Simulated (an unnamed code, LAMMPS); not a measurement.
## Pair distribution: Crystalline Si sphere of radius 1.2 nm in amorphous Si, 1728 atoms

Cell 32.82 × 32.82 × 32.82 Å, Si1728, 1728 atoms. Prepared with modified Tersoff potential of Kumagai et al. (Si.tersoff.mod) (LAMMPS): the sphere held while the rest melts and cools at 10 K/ps, then all annealed 20 ps at 900 K and minimised. 

Method: PBE, support functions at accuracy medium on the grid of 420 eV (PAW; the unnamed code).

Geometry partly relaxed: the largest remaining force component is 0.573 eV/Å.

```
r (Å) | g(r)
    1.850 |  0.000
    1.950 |  0.000
    2.050 |  0.000
    2.150 |  0.000
    2.250 |  0.141
    2.350 | ############################## 8.76
    2.450 | ######## 2.33
    2.550 | # 0.272
    2.650 |  0.075
    2.750 |  0.037
    2.850 |  0.023
    2.950 |  0.026
    3.050 |  0.045
    3.150 |  0.078
    3.250 | # 0.173
    3.350 | # 0.270
    3.450 | ## 0.502
    3.550 | ### 0.806
    3.650 | #### 1.23
    3.750 | ####### 1.97
    3.850 | ############# 3.76
    3.950 | ######### 2.49
    4.050 | ##### 1.40
    4.150 | ### 0.953
    4.250 | ### 0.770
    4.350 | ### 0.854
    4.450 | #### 1.27
    4.550 | ####### 1.91
    4.650 | ### 1.00
    4.750 | ## 0.676
    4.850 | ## 0.562
    4.950 | ## 0.511
    5.050 | ## 0.497
    5.150 | ## 0.528
    5.250 | ## 0.567
    5.350 | ## 0.687
    5.450 | #### 1.05
    5.550 | ### 0.920
    5.650 | ### 0.874
    5.750 | ### 0.949
    5.850 | #### 1.13
    5.950 | ###### 1.65
    6.050 | #### 1.08
    6.150 | ### 0.731
    6.250 | ## 0.638
    6.350 | ## 0.642
    6.450 | ### 0.785
    6.550 | ### 0.982
    6.650 | ##### 1.59
    6.750 | ##### 1.59
    6.850 | #### 1.03
    6.950 | ### 0.980
```

### Question
What do the first shell and the bonding look like?

### Answer

coordination (neighbours within 2.815 Å): 0.8 % 3-fold, 95.3 % 4-fold, 4.0 % 5-fold
Si-Si bonds, mean ± spread: 2.384 ± 0.057 Å
bond angles, mean ± spread: 109.0° ± 10.6°
